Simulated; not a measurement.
The structure below was relaxed with PBEsol-D3(BJ), PAW, 420 eV (scalar-relativistic without spin-orbit coupling), at P = −1 GPa.

Space group Cmce (No. 64); a = 3.3447 Å, b = 9.9895 Å, c = 3.9092 Å, α = β = γ = 90.00°

```
atom  site  symmetry       x       y       z
----  ----  --------  ------  ------  ------
P       8f       m..  0.0000  0.1099  0.0607
```

**Question.** Write out a cell with all atoms.

**Answer.** 
```
P
1.0
    3.34470     0.00000     0.00000
    0.00000     9.98947     0.00000
    0.00000     0.00000     3.90923
P
8
Direct
  0.50000   0.60989   0.06068
  0.00000   0.89011   0.93932
  0.00000   0.60989   0.43932
  0.50000   0.89011   0.56068
  0.00000   0.10989   0.06068
  0.50000   0.39011   0.93932
  0.50000   0.10989   0.43932
  0.00000   0.39011   0.56068
```
This is the conventional cell.

Relaxations keep the symmetry of their start, so a distortion to a lower symmetry or another phase is not found.
